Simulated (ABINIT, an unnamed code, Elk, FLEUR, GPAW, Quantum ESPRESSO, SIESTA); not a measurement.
## Code comparison for MnPd (P4/mmm, 2 atoms in the cell)

Self-consistent single point.

```yaml
crystal:
  lattice:
    - [3.00107, 0.00000, 0.00000]
    - [0.00000, 3.00107, 0.00000]
    - [0.00000, 0.00000, 3.34348]
  atoms:
    - { symbol: Mn, position: [0.00000, 0.00000, 0.00000], spin: 4.0 }
    - { symbol: Pd, position: [0.50000, 0.50000, 0.50000] }
```
(The spins are starting values, not results.)

Shared settings, as the unnamed code writes them: kpoints.mp_grid.grid = 3 3 3; scf.occupations.method = fermi_dirac; scf.occupations.width = 0.0073 Ry. Potentials and cutoffs stand in the table.

```json
[
 {"code": "Quantum ESPRESSO", "model": "LDA (PZ), GBRV 1.5 ultrasoft (LDA) pseudopotentials", "pressure (GPa)": "-12.95", "size of the net moment (μB/atom)": "2.21", "cutoff": "50 Ry"},
 {"code": "ABINIT", "model": "LDA (PW92), PAW (JTH v2.0 LDA PAW)", "pressure (GPa)": "-12.82", "size of the net moment (μB/atom)": "2.20", "cutoff": "60 Ry"},
 {"code": "SIESTA", "model": "LDA PW92, numerical atomic orbitals TZP, PseudoDojo LDA standard norm-conserving potentials (rewritten from UPF to PSML)", "pressure (GPa)": "-14.79", "size of the net moment (μB/atom)": "2.20", "cutoff": "grid 300 Ry"},
 {"code": "GPAW", "model": "LDA (Perdew-Wang 92), GPAW PAW datasets LDA (gpaw-data 1.0.1)", "pressure (GPa)": "-12.43", "size of the net moment (μB/atom)": "2.20", "cutoff": "800 eV"},
 {"code": "unnamed code", "model": "LDA (PW92), PAW files made with PBE", "pressure (GPa)": "-12.99", "size of the net moment (μB/atom)": "2.20", "cutoff": "default"},
 {"code": "FLEUR", "model": "LDA (Vosko-Wilk-Nusair), all-electron FLAPW (FLEUR), scalar-relativistic valence", "pressure (GPa)": "–", "size of the net moment (μB/atom)": "2.20", "cutoff": "Kmax 4.2 1/bohr"},
 {"code": "Elk", "model": "LDA (PW92), all-electron FP-LAPW, Elk's shipped species files, APW+lo basis with extra local orbitals", "pressure (GPa)": "–", "size of the net moment (μB/atom)": "2.20", "cutoff": "rgkmax 7.5"}
]
```

A dash marks a value that a program does not give, or that is left out as unsure.

All runs are ferromagnetic: with one Mn atom in the cell, neighbouring Mn moments can't point in opposite directions. Real MnPd is an antiferromagnet, so the moments and pressures here are not those of its ground state.

The spread over the programs that give each value: pressure within 2.36 GPa; size of the net moment within 0.01 μB/atom.

SIESTA uses small atom-centred bases, whose incompleteness enters pressures, forces and empty levels differently from a plane-wave cutoff. FLEUR and Elk treat all electrons, but the usual bases taken here (sphere radii, linearisation, local orbitals, empty states) were not tested for convergence, so the values are no reference for the others. The unnamed code's pressure is given at a fixed set of plane waves, as the other plane-wave codes print theirs; with its correction for the finite basis it is -12.90 GPa. The same LDA comes in different parametrisations, which differ slightly. In the pressure, SIESTA (by 1.91) lies more than 1 GPa from the median of the plane-wave programs.

On the base mesh (9 9 8) the same programs gave: the unnamed code pressure -11.74 GPa; Quantum ESPRESSO pressure -11.70 GPa; ABINIT pressure -11.53 GPa; GPAW pressure -11.30 GPa; SIESTA pressure -13.68 GPa.

The values differ from the base mesh's, so the mesh still matters here: the table compares the programs at equal settings.

The starting cell comes from a database of computed structures (which also holds hypothetical and non-ambient phases and stackings), without a prior relaxation at this level.

Keys are those of the unnamed code.
